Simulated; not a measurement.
This concerns the energy of one form of Ge2Sb2Te5 over another. The value is E(A) − E(B), in meV per atom.

A: Ge2Sb2Te5 (P-3m1), 9 atoms in the cell; this is a structure built by hand that this text hasn't matched to a measured one; metallic (partly filled levels) with PBE, k-point mesh 12×12×2 on the run's own vectors.
```yaml
crystal:
  lattice:
    - [4.23278, 0.00000, 0.00000]
    - [-2.11639, 3.66570, 0.00000]
    - [0.00000, 0.00000, 17.44542]
  atoms:
    - { symbol: Te, position: [0.00000, 0.00000, 0.00000] }
    - { symbol: Sb, position: [0.66667, 0.33333, 0.11348] }
    - { symbol: Sb, position: [0.33333, 0.66667, 0.88652] }
    - { symbol: Te, position: [0.33333, 0.66667, 0.21247] }
    - { symbol: Te, position: [0.66667, 0.33333, 0.78753] }
    - { symbol: Ge, position: [0.00000, 0.00000, 0.34096] }
    - { symbol: Ge, position: [0.00000, 0.00000, 0.65904] }
    - { symbol: Te, position: [0.66667, 0.33333, 0.42295] }
    - { symbol: Te, position: [0.33333, 0.66667, 0.57705] }
```

B: Ge2Sb2Te5 (P-3m1), 9 atoms in the cell; this is a structure built by hand that this text hasn't matched to a measured one; metallic (partly filled levels) with PBE, k-point mesh 12×12×2 on the run's own vectors.
```yaml
crystal:
  lattice:
    - [4.23226, 0.00000, 0.00000]
    - [-2.11613, 3.66525, 0.00000]
    - [0.00000, 0.00000, 16.83378]
  atoms:
    - { symbol: Te, position: [0.00000, 0.00000, 0.00000] }
    - { symbol: Ge, position: [0.66667, 0.33333, 0.10091] }
    - { symbol: Ge, position: [0.33333, 0.66667, 0.89909] }
    - { symbol: Te, position: [0.33333, 0.66667, 0.19955] }
    - { symbol: Te, position: [0.66667, 0.33333, 0.80045] }
    - { symbol: Sb, position: [0.00000, 0.00000, 0.31861] }
    - { symbol: Sb, position: [0.00000, 0.00000, 0.68139] }
    - { symbol: Te, position: [0.66667, 0.33333, 0.42128] }
    - { symbol: Te, position: [0.33333, 0.66667, 0.57872] }
```

Plane-wave PAW calculations with the program, its default PAW set, cutoff 420 eV, 500 eV for r2SCAN. The structures are at rest with PBE+D3(BJ); other levels are single points on them. HSE06 runs on coarser k-point meshes, mended by the PBE difference between the two meshes. Neutral cells; Fermi-Dirac smearing of at most 0.05 eV in the solids, energies taken to zero width. The lattices are those relaxed with PBE+D3(BJ), so at other levels the solids can be strained, which adds to the spread. A dispersion term (D3(BJ), or D4 for r2SCAN) was computed beside these levels and is taken off wherever the name lacks it. Static lattices, no vibrational contributions. Cells are local rest points, mostly with their start's symmetry. Spin-orbit coupling is left out.

Q: Give the value at the level r2SCAN.

A: 6 meV/atom for A less B, so Ge2Sb2Te5 (P-3m1) (B) lies lower.

Q: List the value at the remaining levels and say how far they part.

A: 
```json
[
 {"Functional": "PBE", "value (meV/atom)": "10", "less r2SCAN": "4"},
 {"Functional": "r2SCAN+D4", "value (meV/atom)": "5", "less r2SCAN": "-1"},
 {"Functional": "HSE06", "value (meV/atom)": "13", "less r2SCAN": "7"}
]
```

The levels span 8 meV/atom, from r2SCAN+D4 (5) to HSE06 (13).
